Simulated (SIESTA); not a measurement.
Input and output of a self-consistent single point for NbAu2 (P1, 3 atoms in the cell) (SIESTA).

Method of the run: GGA PBEsol with spin-orbit coupling, numerical atomic orbitals DZP, PseudoDojo PBEsol fully relativistic norm-conserving potentials (rewritten from UPF to PSML) (SIESTA).

```
CELL_PARAMETERS angstrom
      4.67647     0.00000     0.00000
     -2.33824     4.04994     0.00000
      0.00000     0.00000     2.74310
ATOMIC_POSITIONS crystal
  Nb 0.00929 0.01657 0.99113
  Au 0.66379 0.32103 0.49230
  Au 0.32692 0.66241 0.51656
```

Reference input (self-consistent single point, DFT, GGA PBEsol, numerical atomic orbitals DZP, PseudoDojo PBEsol standard norm-conserving potentials (rewritten from UPF to PSML)): XC.functional = GGA; XC.authors = PBEsol; potentials = PseudoDojo PBEsol standard; PAO.BasisSize = DZP; PAO.EnergyShift = 0.005 Ry; MeshCutoff = 400 Ry; kgrid.MonkhorstPack = 5 5 7; OccupationFunction = FD; ElectronicTemperature = 1578.21 K; MaxSCFIterations = 150; SCF.Mixer.Method = Broyden; SCF.Mixer.Weight = 0.2. This run's input differs from it in these lines:

```diff
@@ -1,2 +1,2 @@
-# files in the folder: Nb.psml Au.psml (PseudoDojo PBEsol standard)
+# files in the folder: Nb.psml Au.psml (PseudoDojo PBEsol fully relativistic)
 SystemName  NbAu2
@@ -35,2 +35,8 @@
 ElectronicTemperature        1578.21 K
+Spin                         spin-orbit
+%block DM.InitSpin
+  1 0.00 0.00 0.00
+  2 0.00 0.00 0.00
+  3 0.00 0.00 0.00
+%endblock DM.InitSpin
```

Output (repeated stretches shortened):

```
        iscf     Eharris(eV)        E_KS(eV)     FreeEng(eV)     dDmax    Ef(eV) dHmax(eV)
   scf:    1    -9646.848741    -9706.837769    -9706.929777  1.015991 -1.126849 17.927215
     spin moment: {S} , |S| = {   -0.00000    0.00000   -0.00000 }     0.00000
   scf:    2    -9724.958482    -9722.112452    -9722.163663  0.393285 -1.347801  7.140408
     spin moment: {S} , |S| = {   -0.00000    0.00000   -0.00000 }     0.00000
   scf:    3    -9724.408220    -9723.330522    -9723.388161  0.130514 -1.777398  3.541253
     spin moment: {S} , |S| = {   -0.00000    0.00000   -0.00000 }     0.00000
   [... lines left out ...]
     spin moment: {S} , |S| = {    0.00000    0.00000    0.00000 }     0.00000
   scf:    9    -9723.978543    -9723.978918    -9724.044609  0.000392 -2.510269  0.003148
     spin moment: {S} , |S| = {   -0.00000    0.00000    0.00000 }     0.00000
   scf:   10    -9723.978792    -9723.978908    -9724.044610  0.000147 -2.510775  0.000744
     spin moment: {S} , |S| = {   -0.00000   -0.00000   -0.00000 }     0.00000
   scf:   11    -9723.978909    -9723.978907    -9724.044610  0.000084 -2.510869  0.000424
     spin moment: {S} , |S| = {   -0.00000    0.00000    0.00000 }     0.00000
SCF Convergence by DM+H criterion
max |DM_out - DM_in|         :     0.0000835583
max |H_out - H_in|      (eV) :     0.0004239319
SCF cycle converged after 11 iterations

Using DM_out to compute the final energy and forces

siesta: E_KS(eV) =            -9723.9789

siesta: E_KS - E_eggbox =     -9723.9789

siesta: Atomic forces (eV/Ang):
     1   -0.021814   -0.663988    0.119143
     2   -0.324312    0.648593    0.028103
     3    0.352584    0.016736   -0.151637
   Tot    0.006457    0.001341   -0.004391
   Max    0.663988
   Res    0.354304    sqrt( Sum f_i^2 / 3N )
   Max    0.663988    constrained

Stress tensor Voigt[x,y,z,yz,xz,xy] (kbar):      154.18      133.67      136.73        1.95        0.36       -8.28
(Free)E + p*V (eV/cell)    -9728.6338
Target enthalpy (eV/cell)    -9724.0446

   [... lines left out ...]
siesta: FreeEng =     -9724.044610
siesta: Cell volume =         51.952757 Ang**3
siesta:        -141.52753587       -140.40192113  kBar
   [... lines left out ...]

Mulliken Atomic Populations:
Atom #   charge [q] valence [e]           S      Sx [e]      Sy [e]      Sz [e]  Species
     1    -0.366040   13.366040    0.000000    0.000000    0.000000    0.000000  Nb
     2     0.183433   18.816567    0.000000   -0.000000    0.000000   -0.000000  Au
     3     0.182608   18.817392    0.000000   -0.000000   -0.000000   -0.000000  Au
 Total     0.000000                0.000000   -0.000000    0.000000    0.000000
```

The run converged in 11 iterations. Against the reference run the pressure goes from -5.96 to -14.15 GPa and the largest force (length of the vector) goes from 0.709 to 0.726 eV/Å. The potentials change along with the spin-orbit coupling, and the DZP orbitals are generated from them. The shift in pressure is far larger than spin-orbit coupling alone normally gives in such a metal, so it should not be read as a physical spin-orbit effect without a test with a larger basis.

The starting cell comes from a database of computed structures (which also holds hypothetical and non-ambient phases and stackings), without a prior relaxation at this level. Its atoms were displaced at random from the sites of space group no. 191. Values carry the incompleteness of an atom-centred basis. With a pressure of about -14 GPa the cell is away from its equilibrium volume at this level.

Cost on one core of a shared machine: roughly 70 s.
